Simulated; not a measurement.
wurtzite CdSe, (0001) cell, strained to CdSe +2.0% (held in plane at the lattice of CdSe strained by +2 %): strain +2.00 and +2.00 % in plane, -1.70 % along the normal after relaxing.

```xyz
4
Lattice="4.4705 0.0000 0.0000 -2.2352 3.8715 0.0000 0.0000 0.0000 7.0330" Properties=species:S:1:pos:R:3 pbc="T T T"
Cd     0.0000     2.5810    -0.0256
Se     0.0000     2.5810     2.6700
Cd     2.2352     1.2905     3.4909
Se     2.2352     1.2905     6.1865
```

Methods: PBE (plane waves to 420 eV, PAW); PBE with spin-orbit coupling (plane waves to 420 eV, PAW); HSE06 (plane waves to 420 eV, PAW); HSE06 with spin-orbit coupling (plane waves to 420 eV, PAW). Geometries and values that name no level are of the first. Values not marked SOC have no spin–orbit coupling; PBE gaps are too small against experiment. Its k-point mesh 9×9×5, Fermi–Dirac width 0.01 eV. HSE06 ran on meshes of its own (6×6×3); its edges and gaps are taken over the mesh and over extra points off it, mostly where PBE has its edges.

All levels ran on one geometry.

```csv
level,mesh,gap (eV),valence edge over the mean potential (eV),conduction edge (eV)
PBE,9×9×5,0.46,0.22,0.68
HSE06,6×6×3,…,…,…
PBE+SOC,9×9×5,0.36,0.32,0.68
HSE06+SOC,6×6×3,…,…,…
```

### Question
What belongs in the gaps?

### Answer

- HSE06, gap (eV): 1.37
- HSE06, valence edge over the mean potential (eV): -0.34
- HSE06, conduction edge (eV): 1.03
- HSE06+SOC, gap (eV): 1.26
- HSE06+SOC, valence edge over the mean potential (eV): -0.23
- HSE06+SOC, conduction edge (eV): 1.03
